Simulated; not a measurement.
Subject: the strain energy of SiO2, cell A over cell B. The value is E(A) − E(B), in meV per atom.

A: SiO2 (P4₁2₁2), 12 atoms in the cell, strained: lattice held at the given values, k-point mesh 6×6×4 on the run's own vectors.
```
CELL_PARAMETERS angstrom
      5.24228     0.00000     0.00000
      0.00000     5.24228     0.00000
      0.00000     0.00000     6.93393
ATOMIC_POSITIONS crystal
  Si 0.71376 0.71376 0.50000
  Si 0.78624 0.21376 0.75000
  Si 0.28624 0.28624 0.00000
  Si 0.21376 0.78624 0.25000
  O  0.92416 0.75648 0.33097
  O  0.74352 0.42416 0.58097
  O  0.07584 0.24352 0.83097
  O  0.25648 0.57584 0.08097
  O  0.42416 0.74352 0.41903
  O  0.24352 0.07584 0.16903
  O  0.57584 0.25648 0.91903
  O  0.75648 0.92416 0.66903
```

B: SiO2 (P4₁2₁2), 12 atoms in the cell, strained: lattice held at the given values, k-point mesh 6×6×4 on the run's own vectors.
```yaml
crystal:
  lattice:
    - [4.99265, 0.00000, 0.00000]
    - [0.00000, 4.99265, 0.00000]
    - [0.00000, 0.00000, 6.93393]
  atoms:
    - { symbol: Si, position: [0.69611, 0.69611, 0.50000] }
    - { symbol: Si, position: [0.80389, 0.19611, 0.75000] }
    - { symbol: Si, position: [0.30389, 0.30389, 0.00000] }
    - { symbol: Si, position: [0.19611, 0.80389, 0.25000] }
    - { symbol: O, position: [0.88647, 0.76284, 0.31595] }
    - { symbol: O, position: [0.73716, 0.38647, 0.56595] }
    - { symbol: O, position: [0.11353, 0.23716, 0.81595] }
    - { symbol: O, position: [0.26284, 0.61353, 0.06595] }
    - { symbol: O, position: [0.38647, 0.73716, 0.43405] }
    - { symbol: O, position: [0.23716, 0.11353, 0.18405] }
    - { symbol: O, position: [0.61353, 0.26284, 0.93405] }
    - { symbol: O, position: [0.76284, 0.88647, 0.68405] }
```

All numbers come from an electronic-structure code, plane waves with PAW, the program's default PAW set, cutoff 420 eV, 500 eV for r2SCAN. The structures are at rest with PBE, within the held lattices; other levels are single points on them. HSE06 runs on coarser k-point meshes, mended by the PBE difference between the two meshes. Neutral cells; Fermi-Dirac smearing of at most 0.05 eV in the solids, energies taken to zero width. The lattices are those relaxed with PBE or held as stated, so at other levels the solids can be strained, which adds to the spread. A dispersion term (D3(BJ), or D4 for r2SCAN) was computed beside these levels and is taken off wherever the name lacks it. Static lattices, no vibrational contributions. Cells are local rest points, mostly with their start's symmetry.

**Question.** Give the value at the level HSE06.

**Answer.** 7 meV/atom for A less B, so SiO2 (P4₁2₁2) (B) lies lower.

**Question.** How does the value move with the functional?

**Answer.** 
| Level | value (meV/atom) | less HSE06 |
|---|---|---|
| PBE | 5 | -2 |
| r2SCAN | 14 | 7 |

The levels span 9 meV/atom, from PBE (5) to r2SCAN (14).
